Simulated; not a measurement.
## Step by step: formation energy of Al4C3 (R-3m) from the elements

Consider the formation energy of Al4C3 (R-3m) from the elements. Reaction: 3 C (graphite) + 4 Al (fcc) → Al4C3 (R-3m). A negative value means that the right-hand side lies lower. The value is per atom of the solid.

Al4C3 (R-3m), 7 atoms in the cell. Conventional cell: a = b = 3.3283 Å, c = 24.9066 Å, α = β = 90.00°, γ = 120.00°.

Method: PAW, neutral cells at 0 K with nuclei at rest, on structures from PBE+D3(BJ). The program runs with its default PAW set. Other levels take these structures. The lattices are those relaxed with PBE+D3(BJ), so at other levels the solids can be strained, which adds to the spread.

Total energies of the cells in eV, at zero smearing width. They compare only within one column; the weights balance every element.

```csv
cell,atoms,weight,r2SCAN+D4,PBEsol
Al4C3 (R-3m),7,+4/3,-2918.95025,-2838.92488
C (graphite),4,−1,-1006.96431,-986.75221
Al (fcc),1,−16/3,-540.53452,-524.54710
```

r2SCAN+D4: 4/3 × (-2918.95025) − (-1006.96431) − 16/3 × (-540.53452) = -2.119 eV; dividing by 9.3333 atoms gives -0.23 eV/atom.

PBEsol: 4/3 × (-2838.92488) − (-986.75221) − 16/3 × (-524.54710) = -0.896 eV; dividing by 9.3333 atoms gives -0.10 eV/atom.

What follows from the r2SCAN+D4 value: A formula unit of Al4C3 has 7 atoms, so it forms with -0.2270 × 7 = -1.589 eV, or -153.3 kJ/mol at 96.485 kJ/mol per eV.
